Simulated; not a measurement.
# PbZrO3/KNbO3 cubic perovskite (001) superlattice K3Nb4Pb5Zr4O24 on PbZrO3, with like interfaces (PbZrO3 and KNbO3 held in this type, which need not be the stable form; untilted and non-polar, as the cell's symmetry holds it, where a distortion can lie lower)…

A (001) superlattice of 4 unit cells of PbZrO3 and 4 of KNbO3 (both in the cubic perovskite type), in-plane lattice that of PbZrO3; the first cation plane of KNbO3 is replaced by that of PbZrO3, so both interfaces are alike; the cell holds Pb5O24Zr4Nb4K3 (PbZrO3 and KNbO3 held in this type, which need not be the stable form; untilted and non-polar, as the cell's symmetry holds it, where a distortion can lie lower).

All values below come from PBE (plane waves to 420 eV, PAW). No spin–orbit coupling; the runs are not spin-polarised; with elements this heavy it can move edges by tenths of an eV. Its k-point mesh 9×9×1, Fermi–Dirac width 0.05 eV.

period: 32.69 Å
in-plane lattice vector: 4.186 Å
strain of bulk KNbO3 held on this lattice, in plane and along the normal: +3.97 %, then -1.37 %
PBE gap of the superlattice by band count: none; the cell is metallic because Pb (2+) in place of one K (1+) leaves one extra electron, an odd count that can't fill whole bands without spin polarisation, so this says nothing of the gaps of PbZrO3 and KNbO3
band offsets: not given, since the middle of a layer isn't like its bulk (the averaged potential bends, or planes rumple or pair)

```
CELL_PARAMETERS angstrom
      4.18638     0.00000     0.00000
      0.00000     4.18638     0.00000
      0.00000     0.00000    32.69092
ATOMIC_POSITIONS crystal
  Pb 0.00000 0.00000 0.99876
  O  0.50000 0.50000 0.99982
  Zr 0.50000 0.50000 0.06484
  O  0.50000 0.00000 0.06454
  O  0.00000 0.50000 0.06454
  Pb 0.00000 0.00000 0.12771
  O  0.50000 0.50000 0.12824
  Zr 0.50000 0.50000 0.19245
  O  0.50000 0.00000 0.19236
  O  0.00000 0.50000 0.19236
  Pb 0.00000 0.00000 0.25636
  O  0.50000 0.50000 0.25636
  Zr 0.50000 0.50000 0.32027
  O  0.50000 0.00000 0.32035
  O  0.00000 0.50000 0.32035
  Pb 0.00000 0.00000 0.38501
  O  0.50000 0.50000 0.38447
  Zr 0.50000 0.50000 0.44788
  O  0.50000 0.00000 0.44817
  O  0.00000 0.50000 0.44817
  Pb 0.00000 0.00000 0.51395
  O  0.50000 0.50000 0.51289
  Nb 0.50000 0.50000 0.57395
  O  0.50000 0.00000 0.57060
  O  0.00000 0.50000 0.57060
  K  0.00000 0.00000 0.63637
  O  0.50000 0.50000 0.63275
  Nb 0.50000 0.50000 0.69613
  O  0.50000 0.00000 0.69505
  O  0.00000 0.50000 0.69505
  K  0.00000 0.00000 0.75636
  O  0.50000 0.50000 0.75636
  Nb 0.50000 0.50000 0.81658
  O  0.50000 0.00000 0.81766
  O  0.00000 0.50000 0.81766
  K  0.00000 0.00000 0.87635
  O  0.50000 0.50000 0.87996
  Nb 0.50000 0.50000 0.93876
  O  0.50000 0.00000 0.94211
  O  0.00000 0.50000 0.94211
```
